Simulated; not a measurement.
Start from BP in the zinc blende structure (space group F-43m, No. 216; a = 4.5484 Å). Axes: x, y, z lie along the cube axes.

Computed with PBE, PAW, 420 eV (no spin-orbit coupling).

Strains are applied to the cell and any free atomic positions relax; under biaxial strain the out-of-plane vector relaxes too.

One change was made to it. Results:

| quantity | base | after |
|---|---|---|
| valence-band top at Γ (three highest levels, from the VBM) | 0.00, 0.00, 0.00 eV | 0.00, 0.00, -0.09 eV |
| band gap | 1.25 eV | 1.19 eV |

Task: What was done to the base?
A) biaxial strain −2.08 %, plane normal [111], relaxed out of plane
B) biaxial strain −0.83 %, plane normal [111], relaxed out of plane
C) biaxial strain −2.50 %, plane normal [111], relaxed out of plane
D) biaxial strain −1.67 %, plane normal [111], relaxed out of plane

Result: B, biaxial strain −0.83 %, plane normal [111], relaxed out of plane. For comparison, the band gap in the other runs: biaxial strain −2.08 %, plane normal [111], relaxed out of plane gives 1.08 eV; biaxial strain −1.67 %, plane normal [111], relaxed out of plane gives 1.12 eV; biaxial strain −2.50 %, plane normal [111], relaxed out of plane gives 1.03 eV.

No phonon test of stability was made.
